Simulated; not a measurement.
Take CoSi$_{2}$ in a hypothetical AlB$_{2}$-type structure, not its real cubic fluorite-type one (space group P6/mmm, No. 191; a = 4.120 Å, c = 2.479 Å; relaxed with 0.1 eV smearing) as the base. Axes: x lies along a and z along c of the hexagonal cell.

The values are results of an electronic-structure code, PBEsol, PAW, cutoff 420 eV, no spin-orbit coupling, not measurements.

For the base:

```
Quantity                                  Value
-----------------------------  ----------------
Shortest interatomic distance          237.8 pm
Space group                    P6/mmm (No. 191)
Pressure                                0.0 GPa
```

The change: tensor shear ε_xy = −3.53 % (engineering shear γ = -0.0706); the atoms relax in the strained cell.

Task: What happens to the energy relative to the base, shortest interatomic distance, largest internal atomic displacement, space group and pressure?

Result: The energy shrinks by 11 meV/atom; the shortest interatomic distance drops by 0.4 pm to 237.5 pm; the largest internal atomic displacement is 0.043 Å; the space group changes from P6/mmm (No. 191) to P2/m (No. 10); the pressure goes from zero to 0.6 GPa.

Relaxations can't break the symmetry they start with: the fall in energy shows that the P6/mmm base is unstable against this shear and held only by its symmetry. Starting moments died away in a run here; a magnetic solution may still exist. No spin polarisation for CoSi2.
